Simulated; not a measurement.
Start from BN in the wurtzite structure (space group P6_3mc, No. 186; a = 2.555 Å, c = 4.225 Å).

The values are results of PBE, spin-orbit coupling left out, not measurements.

For the base:

| Quantity | Result |
|---|---|
| Lattice parameter a | 4.827 bohr |
| Smallest direct gap | 8.23 eV |
| Width of the top valence band | 5.37 eV |
| Electron mass | 0.31 mₑ along c, 0.51 mₑ across (at K) |

The change: a hydrostatic pressure of 15 GPa.

Predict the mean deformation potential ΔEg/Δln V of the indirect gap (Γ to K), and the new lattice parameter a, smallest direct gap, width of the top valence band and electron mass.

The mean deformation potential ΔEg/Δln V of the indirect gap (Γ to K) comes out as +2.1 eV, so this gap shrinks under pressure (5.23 eV → 5.15 eV) while the direct one widens; the lattice parameter a drops by 0.0606 bohr to 4.767 bohr; the smallest direct gap increases by 0.18 eV (8.23 eV → 8.41 eV); the width of the top valence band grows by 0.20 eV (5.37 eV → 5.57 eV); the electron mass becomes 0.30 mₑ along c, 0.50 mₑ across (at K) (base: 0.31 mₑ along c, 0.51 mₑ across (at K)).

Load acts through the strain it causes; cell and atoms are relaxed under it. Effective masses come from finite differences of ±0.01 Å⁻¹. No phonon test of stability was made. Competing high-pressure phases were not computed.
